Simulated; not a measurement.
KCl: response to strain

Consider KCl in the rock salt structure (space group Fm-3m, No. 225).

KCl is modelled in the cubic space group Fm-3m (No. 225), the rock salt structure, Pearson symbol cF8. Conventional cell: a = 6.381 Å, b = 6.381 Å, c = 6.381 Å, α = 90.00°, β = 90.00°, γ = 90.00°. Cl on 4a has 6 K at 3.191 Å (octahedral). K on 4b is coordinated by 6 Cl at 3.191 Å (octahedral). (Neighbours: up to the widest gap in distance over summed covalent radii, below 1.35, at either atom; cation-cation and far metal-metal contacts left out.)
(The calculation used a cell of 2 atoms; values per cell refer to that cell.)

Strains are applied to the cell and any free atomic positions relax.

Level of theory: PBE, no spin-orbit coupling.

```json
[
 {"isotropic strain (%)": "-5.54", "pressure (GPa)": "4.2"},
 {"isotropic strain (%)": "-5.5", "pressure (GPa)": "4.2"},
 {"isotropic strain (%)": "-4.84", "pressure (GPa)": "?"},
 {"isotropic strain (%)": "-2.25", "pressure (GPa)": "1.3"},
 {"isotropic strain (%)": "0", "pressure (GPa)": "0.0"},
 {"isotropic strain (%)": "4.2", "pressure (GPa)": "-1.5"}
]
```

Task: Fit P = P₀ − Bδ + Cδ² with δ = (1 + ε)³ − 1 to the rows shown and predict the withheld row.

Result: Least squares on the printed values gives P₀ = -0.1 GPa, B = 18.3 GPa, C = 57.0 GPa (largest residual 0.1 GPa); this predicts 3.5 GPa, and the run gives 3.5 GPa, in agreement.

Semilocal Kohn–Sham gaps tend to fall short of experiment. Stability against distortions was not tested.
